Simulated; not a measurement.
Here is the system:

```
NbP
1.0
   -1.67340     1.67340     5.71530
    1.67340    -1.67340     5.71530
    1.67340     1.67340    -5.71530
Nb P
2 2
Cartesian
  0.00000   0.00000   8.57329
  1.67340   0.00000   5.71564
  0.00000   0.00000   3.80181
  1.67340   0.00000   0.94416
```

Computed with PBE, rigid bands (plane waves, PAW, scalar-relativistic). Condition of this run: functional PBE, cell relaxed with it. How the cell was made: cell and atoms relaxed with PBE.

Task: Is this a good metal at this level?

Result: No. No gap is resolved, and few carriers conduct, as in a semimetal or a zero-gap semiconductor. N(E_F) = 0.179 states/eV a cell at 300 K and the Drude plasma energy along the best axis is 1.42 eV, against 9 to 13 eV for Cu, Ag and Al at such levels.

Spin-orbit coupling is left out; it can open or close a small gap.

Computed structure, not matched to a measured one here, so possibly hypothetical: NbP (I4_1md).
